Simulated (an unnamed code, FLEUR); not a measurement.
A FLEUR input for a self-consistent single point of ZrH (P4_2/mmc, 4 atoms in the cell) (DFT, PBEsol, all-electron FLAPW (FLEUR), scalar-relativistic valence with spin-orbit coupling in second variation):

Input of the input generator:

```
scf ZrH
&input film=f /
6.1736691087 0.0000000000 0.0000000000
0.0000000000 6.1736691087 0.0000000000
0.0000000000 0.0000000000 9.5430866937
1.0
1.0 1.0 1.0

4
40 0.0000000000 0.5000000000 0.5000000000
40 0.5000000000 0.0000000000 0.0000000000
1 0.5000000000 0.5000000000 0.2500000000
1 0.5000000000 0.5000000000 0.7500000000

&comp jspins=1 /
&exco xctyp='PBEs' /
&kpt div1=7 div2=7 div3=5 /
&soc 0.0 0.0 /
&end /
```

```xml
<?xml version="1.0" encoding="UTF-8" standalone="no"?>
<fleurInput fleurInputVersion="0.39">
   <comment>
      scf ZrH                                                                                             
   </comment>
   <calculationSetup>
      <cutoffs Kmax="4.7" Gmax="18.8" GmaxXC="18.8" numbands="0"/>
      <scfLoop itmax="100" minDistance="0.00001" maxIterBroyd="25" imix="Anderson" alpha="0.05" precondParam="0.0" spinf="2.0"/>
      <coreElectrons ctail="T" frcor="F" kcrel="0" coretail_lmax="0"/>
      <xcFunctional name="PBEs" relativisticCorrections="F"/>
      <magnetism jspins="1"/>
      <soc l_soc="T" theta="0.0" phi="0.0" spav="F"/>
      <expertModes spex="0" secvar="F"/>
      <geometryOptimization l_f="F" forcealpha="1.0" forcemix="BFGS" epsdisp="0.00001" epsforce="0.00001"/>
      <ldaU l_linMix="F" mixParam="0.05" spinf="1.0"/>
   </calculationSetup>
   <cell>
      <bzIntegration valenceElectrons="26.0" mode="hist" fermiSmearingEnergy="0.00183747">
         <kPointListSelection listName="default-1"/>
         <!-- k-points included here -->
         <xi:include xmlns:xi="http://www.w3.org/2001/XInclude" href="kpts.xml"> </xi:include>
      </bzIntegration>
      <!-- symmetry operations included here -->
      <xi:include xmlns:xi="http://www.w3.org/2001/XInclude" href="sym.xml"> </xi:include>
      <bulkLattice scale="1.0">
         <bravaisMatrix>
            <row-1>    6.1736691087000004     0.0000000000000000     0.0000000000000000</row-1>
            <row-2>    0.0000000000000000     6.1736691087000004     0.0000000000000000</row-2>
            <row-3>    0.0000000000000000     0.0000000000000000     9.5430866936999994</row-3>
         </bravaisMatrix>
      </bulkLattice>
   </cell>
   <atomSpecies>
      <species name="Zirconium (Zr)" element="Zr" atomicNumber="40">
         <mtSphere radius="2.54" gridPoints="877" logIncrement="0.015"/>
         <atomicCutoffs lmax="10" lnonsphr="8"/>
         <electronConfig flipSpins="F">
            <coreConfig>(1s1/2) (2s1/2) (2p1/2) (2p3/2) (3s1/2) (3p1/2) (3p3/2) (3d3/2) (3d5/2)</coreConfig>
            <valenceConfig>(4s1/2) (4p1/2) (4p3/2) (5s1/2) (4d3/2) (4d5/2)</valenceConfig>
            <stateOccupation state="(4d3/2)" spinUp="0.4" spinDown="0.4"/>
            <stateOccupation state="(4d5/2)" spinUp="0.6" spinDown="0.6"/>
         </electronConfig>
         <energyParameters s="5" p="5" d="4" f="4"/>
         <lo type="SCLO" l="0" n="4" eDeriv="0"/>
         <lo type="SCLO" l="1" n="4" eDeriv="0"/>
      </species>
      <species name="Hydrogen (H)" element="H" atomicNumber="1">
         <mtSphere radius="1.10" gridPoints="381" logIncrement="0.022"/>
         <atomicCutoffs lmax="6" lnonsphr="4"/>
         <electronConfig flipSpins="F">
            <coreConfig></coreConfig>
            <valenceConfig>(1s1/2)</valenceConfig>
            <stateOccupation state="(1s1/2)" spinUp="0.5" spinDown="0.5"/>
         </electronConfig>
         <energyParameters s="1" p="2" d="3" f="4"/>
      </species>
   </atomSpecies>
   <atomGroups>
      <atomGroup species="Zirconium (Zr)">
         <relPos label="                   1">.0000000000 1.000/2.000 1.000/2.000</relPos>
         <relPos label="                   2">1.000/2.000 .0000000000 .0000000000</relPos>
         <force calculate="T" relaxXYZ="TTT"/>
      </atomGroup>
      <atomGroup species="Hydrogen (H)">
         <relPos label="                   3">1.000/2.000 1.000/2.000 1.000/4.000</relPos>
         <relPos label="                   4">1.000/2.000 1.000/2.000 -1.000/4.000</relPos>
         <force calculate="T" relaxXYZ="TTT"/>
      </atomGroup>
   </atomGroups>
   <output dos="F" band="F" slice="F">
      <checks vchk="F" cdinf="F"/>
      <bandDOS minEnergy="-.5*Htr" maxEnergy="0.5*Htr" sigma="0.015" storeEVData="T"/>
      <vacuumDOS vacdos="F" integ="F" star="F" nstars="0" locx1="0.0" locy1="0.0" locx2="0.0" locy2="0.0" nstm="0" tworkf="0.0"/>
      <unfoldingBand unfoldBand="F" supercellX="1" supercellY="1" supercellZ="1"/>
      <plotting iplot="0" polar="F">
         <plot TwoD="T" vec1="  1.0  0.0  0.0" vec2="  0.0  1.0  0.0" vec3="  0.0  0.0  1.0" zero="  0.0  0.0  0.0" file="plot"/>
      </plotting>
      <chargeDensitySlicing numkpt="0" minEigenval="0.0" maxEigenval="0.0" nnne="0" pallst="F"/>
      <specialOutput eonly="F"/>
      <magneticCircularDichroism mcd="F" energyLo="-10.0" energyUp="0.0"/>
   </output>
  <!-- We include the file relax.xml here to enable relaxations (see documentation) -->
  <xi:include xmlns:xi="http://www.w3.org/2001/XInclude" href="relax.xml"> <xi:fallback/> </xi:include>
</fleurInput>
```

Translate this input to the unnamed code.

One input that does it (others would too):

Unnamed-code input:
```yaml
# ZrH
crystal:
  lattice:
    - [3.26696500, 0.00000000, 0.00000000]
    - [0.00000000, 3.26696500, 0.00000000]
    - [0.00000000, 0.00000000, 5.04998400]
  atoms:
    - { symbol: Zr, position: [0.00000000, 0.50000000, 0.50000000] }
    - { symbol: Zr, position: [0.50000000, 0.00000000, 0.00000000] }
    - { symbol: H, position: [0.50000000, 0.50000000, 0.25000000] }
    - { symbol: H, position: [0.50000000, 0.50000000, 0.75000000] }
basis:
  ecutwfc: 30.9 Ry
kpoints:
  mp_grid: { grid: [7, 7, 5] }
hamiltonian:
  xc: pbesol
  pseudopotentials: { paw: { folder: ./paw }, kind: paw_fr }
magnetization:
  noncollinear: true
  spin_orbit: true
scf:
  occupations: { method: fermi_dirac, width: 0.0037 Ry }
output:
  forces: true
  eigenvalues: true
  stress: true
```

Basis, cutoffs, solver keys and any potentials are the target program's own. This input uses DFT, PBEsol with spin-orbit coupling, plane waves, PAW files made with PBE. The width in Ry is rounded to four decimals.

The starting cell comes from a database of computed structures (which also holds hypothetical and non-ambient phases and stackings), without a prior relaxation at this level. Its lattice was rescaled by a random factor within 2.5 % of one.
